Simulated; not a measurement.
Start of a relaxation of rock-salt ScAs (0 0 1) on zinc-blende AlAs (0 0 1) (film strained to the substrate, started from cuts of the bulks and a machine-learned relaxation), prepared with a machine-learned potential:

```yaml
crystal:
  lattice:
    - [4.05074, 0.00000, 0.10141]
    - [0.00000, 4.05074, -0.05282]
    - [1.03189, -1.37701, 26.67711]
  atoms:
    - { symbol: Al, position: [0.99701, 0.02864, 0.19989] }
    - { symbol: Al, position: [0.52523, 0.44416, 0.09364] }
    - { symbol: Al, position: [0.90953, 0.11452, 0.41539] }
    - { symbol: Al, position: [0.45835, 0.57302, 0.30779] }
    - { symbol: Al, position: [0.31336, 0.65794, 0.52144] }
    - { symbol: As, position: [0.00337, 0.50388, 0.14627] }
    - { symbol: As, position: [0.53648, 0.92515, 0.03844] }
    - { symbol: As, position: [0.93661, 0.59161, 0.36131] }
    - { symbol: As, position: [0.47498, 0.05041, 0.25393] }
    - { symbol: As, position: [0.79320, 0.68392, 0.57649] }
    - { symbol: As, position: [0.38546, 0.13598, 0.46889] }
    - { symbol: As, position: [0.67307, 0.26937, 0.75432] }
    - { symbol: As, position: [0.24403, 0.72494, 0.65894] }
    - { symbol: As, position: [0.56948, 0.38629, 0.95646] }
    - { symbol: As, position: [0.11081, 0.82799, 0.86099] }
    - { symbol: Sc, position: [0.15660, 0.77802, 0.75991] }
    - { symbol: Sc, position: [0.74834, 0.21654, 0.64905] }
    - { symbol: Sc, position: [0.06593, 0.89402, 0.96612] }
    - { symbol: Sc, position: [0.61112, 0.32143, 0.85543] }
```

The numbers are results of PBE (plane waves to 420 eV, PAW), not measurements. Spin–orbit coupling is left out; the runs are not spin-polarised. Its k-point mesh 8×8×1, Fermi–Dirac width 0.05 eV.

Held fixed: cell quantities a, b, gamma; free forces relaxed under 0.04 eV/Å.

Problem. What does it relax into, and how much energy is released?

Solution. The energy falls by 0.656 eV, and the end has space group P1.

```yaml
crystal:
  lattice:
    - [4.05200, -0.00070, -0.01039]
    - [-0.00062, 4.05109, 0.00220]
    - [0.29803, -1.01589, 26.60389]
  atoms:
    - { symbol: Al, position: [0.97912, 0.12104, 0.20003] }
    - { symbol: Al, position: [0.50068, 0.58601, 0.09170] }
    - { symbol: Al, position: [0.96839, 0.17517, 0.41524] }
    - { symbol: Al, position: [0.47413, 0.64752, 0.30765] }
    - { symbol: Al, position: [0.45463, 0.68662, 0.52356] }
    - { symbol: As, position: [0.99345, 0.60795, 0.14607] }
    - { symbol: As, position: [0.35970, 0.07446, 0.04200] }
    - { symbol: As, position: [0.97119, 0.66174, 0.36145] }
    - { symbol: As, position: [0.47623, 0.13432, 0.25383] }
    - { symbol: As, position: [0.95265, 0.84339, 0.57330] }
    - { symbol: As, position: [0.46567, 0.17730, 0.46917] }
    - { symbol: As, position: [0.59620, 0.16237, 0.75707] }
    - { symbol: As, position: [0.15007, 0.58483, 0.65289] }
    - { symbol: As, position: [0.63684, 0.26451, 0.96228] }
    - { symbol: As, position: [0.09364, 0.68853, 0.85808] }
    - { symbol: Sc, position: [0.08997, 0.66664, 0.75720] }
    - { symbol: Sc, position: [0.64382, 0.10609, 0.65859] }
    - { symbol: Sc, position: [0.11623, 0.75760, 0.95662] }
    - { symbol: Sc, position: [0.59034, 0.18174, 0.85799] }
```
